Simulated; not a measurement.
# SnO: response to strain

The parent structure is SnO in the litharge type structure (space group P4/nmm, No. 129; a = 3.793 Å, c = 4.764 Å; layered, stacked along the Cartesian z axis). Axes: x, y, z lie along a, b, c of the conventional cell.

Strains are applied to the cell and any free atomic positions relax.

Computed with plane-wave PAW DFT at the r2SCAN+rVV10 level (unnamed code 500 eV), no SOC, earlier PAW set.

Problem. Only one of these has a band gap. Which?
A) uniaxial strain ε_xx = −0.20 %
B) isotropic strain +2.51 %
C) strain tensor (xx, yy, zz, yz, xz, xy) = (−2.28, +0.55, +0.31, −0.16, −1.07, +0.88) %
D) strain tensor (xx, yy, zz, yz, xz, xy) = (−1.01, −0.03, +0.19, −0.24, −0.93, +0.66) %
E) uniaxial strain ε_zz = −1.03 %

Solution. B, isotropic strain +2.51 %. Computed: strain tensor (xx, yy, zz, yz, xz, xy) = (−1.01, −0.03, +0.19, −0.24, −0.93, +0.66) %: zero; uniaxial strain ε_xx = −0.20 %: zero; isotropic strain +2.51 %: 0.66 eV; uniaxial strain ε_zz = −1.03 %: zero; strain tensor (xx, yy, zz, yz, xz, xy) = (−2.28, +0.55, +0.31, −0.16, −1.07, +0.88) %: zero

A case with no gap was solved on a k-mesh chosen for an insulator, which is coarse for it. No phonon test of stability was made. All final runs are without spin polarisation. A zero or small gap of SnO can be the functional's error rather than a property of the material.
